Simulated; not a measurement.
This input is the reference run, AlP in the zinc blende structure (space group F-43m, No. 216), computed with DFT with r2SCAN, PAW potentials and a 500 eV plane-wave cutoff, spin-orbit coupling left out:

Input:
```yaml
crystal:
  lattice:
    - [0, 2.7393077367, 2.7393077367]
    - [2.7393077367, 0, 2.7393077367]
    - [2.7393077367, 2.7393077367, 0]
  atoms:
    - { symbol: P, position: [0.25, 0.25, 0.25] }
    - { symbol: Al, position: [0, 0, 0] }
basis: { ecutwfc: 500, ecutrho_ratio: 4, xc_grid: 4, fft_grid_basis: typed }
kpoints: { mp_grid: { grid: [10, 10, 10] } }
hamiltonian:
  xc: r2scan
  dispersion: none
  pseudopotentials: { kind: paw }
scf: { occupations: { method: fermi_dirac, width: 0.05 }, convergence: { dr2_threshold: 0.0000000002 } }
output: { forces: true, stress: true }
checkpoint: { write: state.ck, write_every: 1000 }
```

Write the input for this change: a free-standing slab of 2 layers (4 atoms, 2 a layer) is cut normal to [110], with 15 Å of vacuum and the in-plane cell held at bulk.


Input:
```yaml
crystal:
  lattice:
    - [3.8739661528, 0, 0]
    - [0, 5.4786154734, 0]
    - [0, 0, 16.9369830764]
  atoms:
    - { symbol: P, position: [0.75, 1, 0.4428179426] }
    - { symbol: Al, position: [0.25, 0.25, 0.4428179426] }
    - { symbol: P, position: [1.25, 1.5, 0.5571820574] }
    - { symbol: Al, position: [0.75, 0.75, 0.5571820574] }
basis: { ecutwfc: 500, ecutrho_ratio: 4, xc_grid: 4, fft_grid_basis: typed }
kpoints: { mp_grid: { grid: [9, 6, 1] } }
hamiltonian:
  xc: r2scan
  dispersion: none
  pseudopotentials: { kind: paw }
scf: { occupations: { method: fermi_dirac, width: 0.05 }, convergence: { dr2_threshold: 0.0000000004 } }
relax: { f_tol: 0.01, max_steps: 50 }
output: { forces: true, stress: true }
checkpoint: { write: state.ck, write_every: 1000 }
```
This is the input that was run; other choices of cell and start would serve too.

Whether these cells are dynamically stable was not tested.
